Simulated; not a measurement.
This input is the reference run, CdSe in the zinc blende structure (space group F-43m, No. 216), computed with PBE/PAW, scalar-relativistic without spin-orbit coupling:

Input:
```yaml
crystal:
  lattice:
    - [0, 3.0981365063, 3.0981365063]
    - [3.0981365063, 0, 3.0981365063]
    - [3.0981365063, 3.0981365063, 0]
  atoms:
    - { symbol: Se, position: [0.75, 0.75, 0.75] }
    - { symbol: Cd, position: [0, 0, 0] }
basis: { ecutwfc: 420, ecutrho_ratio: 4, xc_grid: 2, fft_grid_basis: typed }
kpoints: { mp_grid: { grid: [9, 9, 9] } }
hamiltonian:
  xc: pbe
  dispersion: none
  pseudopotentials: { kind: paw }
scf: { occupations: { method: fermi_dirac, width: 0.05 }, convergence: { dr2_threshold: 0.0000000002 } }
output: { forces: true, stress: true }
checkpoint: { write: state.ck, write_every: 1000 }
```

Task: Write the input for this change: a free-standing slab of 7 layers (14 atoms, 2 a layer) is cut normal to [110], with 15 Å of vacuum and the in-plane cell held at bulk.

Result: 
Input:
```yaml
crystal:
  lattice:
    - [4.3814266653, 0, 0]
    - [0, 6.1962730126, 0]
    - [0, 0, 28.1442799959]
  atoms:
    - { symbol: Se, position: [0.75, 0.5, 0.266483989] }
    - { symbol: Cd, position: [0.25, 0.25, 0.266483989] }
    - { symbol: Se, position: [1.25, 1, 0.3443226593] }
    - { symbol: Cd, position: [0.75, 0.75, 0.3443226593] }
    - { symbol: Se, position: [1.75, 1.5, 0.4221613297] }
    - { symbol: Cd, position: [1.25, 1.25, 0.4221613297] }
    - { symbol: Se, position: [2.25, 2, 0.5] }
    - { symbol: Cd, position: [1.75, 1.75, 0.5] }
    - { symbol: Se, position: [2.75, 2.5, 0.5778386703] }
    - { symbol: Cd, position: [2.25, 2.25, 0.5778386703] }
    - { symbol: Se, position: [3.25, 3, 0.6556773407] }
    - { symbol: Cd, position: [2.75, 2.75, 0.6556773407] }
    - { symbol: Se, position: [3.75, 3.5, 0.733516011] }
    - { symbol: Cd, position: [3.25, 3.25, 0.733516011] }
basis: { ecutwfc: 420, ecutrho_ratio: 4, xc_grid: 2, fft_grid_basis: typed }
kpoints: { mp_grid: { grid: [8, 6, 1] } }
hamiltonian:
  xc: pbe
  dispersion: none
  pseudopotentials: { kind: paw }
scf: { occupations: { method: fermi_dirac, width: 0.05 }, convergence: { dr2_threshold: 0.0000000014 } }
relax: { f_tol: 0.01, max_steps: 50 }
output: { forces: true, stress: true }
checkpoint: { write: state.ck, write_every: 1000 }
```
This is the input that was run; other choices of cell and start would serve too.

Whether these cells are dynamically stable was not tested.
